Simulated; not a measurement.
Take WSe2 in the 2H-MoS2 type structure (space group P6_3/mmc, No. 194; a = 3.2790 Å, c = 12.7858 Å; layered, stacked along the Cartesian z axis) as the base. Axes: x lies along a and z along c of the hexagonal cell.

The values are results of PBE-D3(BJ) (PAW, no SOC), earlier PAW set, not measurements.

Base values:

| Quantity | Result |
|---|---|
| Hole mass | 1.3 mₑ along c, 0.70 mₑ across (at Γ) |

Now apply this change: uniaxial strain ε_yy = −3.33 %, all other strain components held at zero, atoms relaxed at fixed cell.

Task: How does this affect the hole mass?

Result: The hole mass changes from 1.3 mₑ along c, 0.70 mₑ across (at Γ) to 0.68 mₑ along x, 1.0 mₑ along y, 1.1 mₑ along z (at Γ).

Task: What happens to the energy relative to the base?

Result: The energy rises by 15 meV/atom.

With W present, leaving out spin-orbit coupling can change the band edges. The levels and masses belong to the bands next to the band gap. Effective masses come from finite differences of ±0.01 Å⁻¹. Whether these cells are dynamically stable was not tested.
